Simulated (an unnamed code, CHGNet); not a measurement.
For Ta2N (P-31m, No. 162; structure not from a measured cell), the machine-learned potential CHGNet-r²SCAN (trained on r²SCAN data) gives:

- lattice parameter a = 5.263 Å
- lattice parameter c = 5.010 Å

What does r²SCAN (plane waves, PAW; the unnamed code) give for the same quantities?


- lattice constant a: 5.291 Å (grows by 0.5 %)
- lattice parameter c: 4.931 Å (falls by 1.6 %)

Changes are worked out from the printed values.

Unless a cell is named, each level is at its own relaxed cell (CHGNet-r²SCAN 13.35, r²SCAN 13.28 Å³/atom).

Levels without +SOC leave out spin–orbit coupling, which shifts energies and cells of such heavy elements.

Caveats: the relaxation could not lower the start's symmetry, so the cell can be a saddle point above a distorted one (CHGNet-r²SCAN, r²SCAN). The unnamed code's density-functional and Hartree–Fock values are scalar-relativistic unless marked +SOC, with PAW data made under PBE.
